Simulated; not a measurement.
Ge: response to strain and stress

The reference is Ge in the diamond structure (space group Fd-3m, No. 227; a = 5.700 Å). Axes: x, y, z lie along the cube axes.

Atoms relax in every strained cell; under biaxial strain the out-of-plane vector relaxes, under stress the whole cell.

Method: PBE-D3(BJ) (plane waves to 420 eV, PAW, no spin-orbit coupling).

Candidates:
(a) 8 GPa uniaxial tension along x
(b) isotropic strain +0.52 %
(c) biaxial strain +2.51 %, plane normal [111]

Notes on the quantities. energy relative to the base: free energy F.

Task: Order them by energy relative to the base, lowest first.

Result: (b) isotropic strain +0.52 % (+1.1 meV/atom), (c) biaxial strain +2.51 %, plane normal [111] (+13 meV/atom), (a) 8 GPa uniaxial tension along x (+56 meV/atom)

PBE wrongly closes the gap of germanium, a semiconductor. Without a gap, the k-mesh and 0.05 eV smearing of these runs leave anisotropic stresses uncertain by several tenths of a GPa, and small strain energies with them. Relaxations keep the symmetry that start and load share; stability was not tested. The base started in C2/m and relaxed to Fd-3m at this level.

The program is a quantum-chemistry and plane-wave code.
